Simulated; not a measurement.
The parent structure is BiOF (space group P4/nmm, No. 129).

```
CELL_PARAMETERS angstrom
      3.80057     0.00000     0.00000
      0.00000     3.80057     0.00000
      0.00000     0.00000     6.24066
ATOMIC_POSITIONS crystal
  Bi 0.00000 0.50000 0.79189
  Bi 0.50000 0.00000 0.20811
  O  0.00000 0.00000 0.00000
  O  0.50000 0.50000 0.00000
  F  0.50000 0.00000 0.64559
  F  0.00000 0.50000 0.35441
```

Computed with PBE, no spin-orbit coupling.

Base values:

| Property | Value |
|---|---|
| Smallest direct gap | 3.15 eV |
| Shortest interatomic distance | 2.302 Å |
| Electron mass | 1.1 mₑ along k, 0.41 mₑ across (at Z) |

Modification: a hydrostatic pressure of 30 GPa.

Problem. How does this affect the smallest direct gap, shortest interatomic distance and electron mass?

Solution. The smallest direct gap increases by 0.78 eV, from 3.15 eV to 3.93 eV; the shortest interatomic distance drops by 0.098 Å (2.302 Å → 2.204 Å); the electron mass goes from 1.1 mₑ along k, 0.41 mₑ across (at Z) to 0.80 mₑ along k, 0.45 mₑ across (at Z).

Spin-orbit coupling, missing from the scalar runs, can matter with Bi. Load acts through the strain it causes; cell and atoms are relaxed under it. Masses are band curvatures over ±0.01 Å⁻¹ around the edge. Along k means along the line from Γ to the band edge. Whether these cells are dynamically stable was not tested. Competing high-pressure phases were not computed.
